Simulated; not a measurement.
Base system: CdTe in the zinc blende structure (space group F-43m, No. 216; a = 6.618 Å). Axes: x, y, z lie along the cube axes.

Structures relaxed with PBE, PAW, 420 eV (no SOC).

Base:

Simulated powder pattern, Co Kα, λ = 1.79026 Å (kinematic, ideal powder, no thermal factors, no anomalous dispersion; the 8 strongest lines at most, above 2 %, up to 2θ = 90°):

| 2θ (°) | I/Imax (%) | hkl |
|---|---|---|
| 27.10 | 100 | (111) |
| 44.99 | 77 | (220) |
| 53.31 | 47 | (311) |
| 65.51 | 13 | (400) |
| 72.25 | 19 | (331) |
| 83.00 | 27 | (422) |
| 89.31 | 16 | (333) |

After one change:

Simulated powder pattern, Co Kα, λ = 1.79026 Å (kinematic, ideal powder, no thermal factors, no anomalous dispersion; the 8 strongest lines at most, above 2 %, up to 2θ = 90°):

```json
[
 {"2θ (°)": "26.89", "I/Imax (%)": "96"},
 {"2θ (°)": "27.31", "I/Imax (%)": "98"},
 {"2θ (°)": "44.45", "I/Imax (%)": "26"},
 {"2θ (°)": "44.99", "I/Imax (%)": "100"},
 {"2θ (°)": "45.53", "I/Imax (%)": "24"},
 {"2θ (°)": "52.96", "I/Imax (%)": "32"},
 {"2θ (°)": "53.67", "I/Imax (%)": "29"},
 {"2θ (°)": "65.52", "I/Imax (%)": "25"}
]
```

### Question
Name the change that was made.
A) tensor shear ε_xy = +2.00 %
B) tensor shear ε_xy = +0.57 %
C) tensor shear ε_xy = +1.14 %
D) tensor shear ε_xy = +1.71 %

### Answer
C, tensor shear ε_xy = +1.14 %. Its volume per atom is 36.23 Å³ against 36.23 Å³, and its space group is Imm2 (No. 44).

The cells carry an imposed strain or load. No phonon test of stability was made.
